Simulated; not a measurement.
System: PbI2 (R-3m, No. 166, 6 atoms in the cell; start mp-569595). Method: r²SCAN+rVV10 (plane waves, PAW).

Run with plane-wave cutoff 560 eV, 8×8×8 k mesh, Fermi–Dirac smearing 0.01 eV, scalar-relativistic PAW data made under PBE.

Cell (relaxed at this level):

```cif
data_I12Pb6
_chemical_formula_sum 'Pb6 I12'
_space_group_name_H-M_alt 'R-3m :H'
_space_group_IT_number 166
_space_group_name_Hall '-R 3 2"'
_cell_length_a 4.56010
_cell_length_b 4.56010
_cell_length_c 42.45969
_cell_angle_alpha 90.000
_cell_angle_beta 90.000
_cell_angle_gamma 120.000
loop_
_atom_site_label
_atom_site_type_symbol
_atom_site_symmetry_multiplicity
_atom_site_Wyckoff_symbol
_atom_site_fract_x
_atom_site_fract_y
_atom_site_fract_z
_atom_site_occupancy
Pb1 Pb 6 c 0.00000 0.00000 0.41690 1
I1 I 6 c 0.00000 0.00000 0.12788 1
I2 I 6 c 0.00000 0.00000 0.29407 1
```
(The calculation used a cell of 6 atoms; values per cell refer to that cell.)

Problem. Predict the band gap.

Solution. 
- band gap: 2.60 eV (on the SCF k mesh)

Note: the relaxation could not lower the start's symmetry, so the cell can be a saddle point above a distorted one.

Spin–orbit coupling is not included; with these elements it can move the gap by several tenths of an eV or more.

Computed values are for the static lattice.

A start named mp-… is a Materials Project structure, which need not be a measured phase.
